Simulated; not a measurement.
# Equilibrium lattice constant a of ZnS (P6₃mc, No. 186, 16 atoms in the cell; start COD 9000086; 8H polytype, with eight Zn–S double layers along c) at several levels of theory

No measured value is used here.

```tsv
level (code)	value (Å)
LDA	?
PBE	3.848
PBEsol	3.786
PBE-D3(BJ)	?
r²SCAN	3.809
r²SCAN+rVV10	3.795
```

Question: Fill in the missing entries.

Answer: 
- LDA, value (Å): 3.743
- PBE-D3(BJ), value (Å): 3.799

PBE, PBE-D3(BJ): the relaxation could not lower the start's symmetry, so the cell can be a saddle point above a distorted one. Cutoffs differ between the levels. The program's density-functional and Hartree–Fock values are scalar-relativistic unless marked +SOC, with PAW data made under PBE.
